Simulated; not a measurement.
**Response to strain in Ir**

The reference is Ir in the fcc (Cu type) structure (space group Fm-3m, No. 225; a = 3.871 Å; relaxed with 0.1 eV smearing). Axes: x, y, z lie along the cube axes.

Strains are applied to the cell and any free atomic positions relax; under biaxial strain the out-of-plane vector relaxes too; under stress the whole cell relaxes.

Calculations: PBE (PAW, without spin-orbit coupling), earlier PAW set.

Notes on the quantities. energy relative to the base: free energy F; pressure: mean of the normal stresses, compression positive.

| variant | energy relative to the base | shortest interatomic distance | space group | pressure |
|---|---|---|---|---|
| base | 0 meV/atom | 2.737 Å | Fm-3m (No. 225) | 0.0 GPa |
| biaxial strain +4.79 %, plane normal [001], relaxed out of plane | +111 meV/atom | 2.755 Å | I4/mmm (No. 139) | -15.5 GPa |
| biaxial strain +4.86 %, plane normal [001], relaxed out of plane | ___ | 2.755 Å | I4/mmm (No. 139) | ___ |
| biaxial strain +0.65 %, plane normal [111], relaxed out of plane | ___ | 2.737 Å | R-3m (No. 166) | -3.2 GPa |
| isotropic strain −1.30 % | +25 meV/atom | 2.702 Å | Fm-3m (No. 225) | 15.0 GPa |
| isotropic strain −1.01 % | +15 meV/atom | 2.710 Å | Fm-3m (No. 225) | 11.4 GPa |
| isotropic strain +3.48 % | +148 meV/atom | 2.833 Å | Fm-3m (No. 225) | -27.3 GPa |
| uniaxial strain ε_xx = −1.88 % | +9.7 meV/atom | 2.712 Å | I4/mmm (No. 139) | 7.0 GPa |
| tensor shear ε_xz = +0.75 % | +2.6 meV/atom | 2.717 Å | Immm (No. 71) | 0.1 GPa |
| uniaxial stress, 8 GPa tension along x | ___ | 2.724 Å | I4/mmm (No. 139) | – |

What belongs in the blanks?


- biaxial strain +4.86 %, plane normal [001], relaxed out of plane, energy relative to the base: +114 meV/atom
- biaxial strain +4.86 %, plane normal [001], relaxed out of plane, pressure: -15.7 GPa
- biaxial strain +0.65 %, plane normal [111], relaxed out of plane, energy relative to the base: +2.9 meV/atom
- uniaxial stress, 8 GPa tension along x, energy relative to the base: +6.6 meV/atom

Stability under load was not tested beyond the relaxation. All final runs are without spin polarisation.
